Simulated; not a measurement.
Base system: ZnS in the zinc blende structure (space group F-43m, No. 216).

```yaml
crystal:
  lattice:
    - [0.00000, 2.72172, 2.72172]
    - [2.72172, 0.00000, 2.72172]
    - [2.72172, 2.72172, 0.00000]
  atoms:
    - { symbol: Zn, position: [0.00000, 0.00000, 0.00000] }
    - { symbol: S, position: [0.25000, 0.25000, 0.25000] }
```

Cartesian axes are those of the cell as printed.

Calculations: PBE/PAW, spin-orbit coupling left out.

Before the change:

| Quantity | Result |
|---|---|
| Valence-band top at Γ | 0.00, 0.00, 0.00 eV |

The change: uniaxial strain ε_zz = −3.00 %, all other strain components held at zero; the atoms relax in the strained cell.

Task: Predict the new energy relative to the base.

Result: The energy grows by 5.6 meV/atom.

Task: Estimate the effect on the valence-band top at Γ.

Result: The valence-band top at Γ (three highest levels, from the VBM) goes from 0.00, 0.00, 0.00 eV to 0.00, -0.10, -0.10 eV.

The levels and masses belong to the bands next to the band gap. Whether these cells are dynamically stable was not tested.
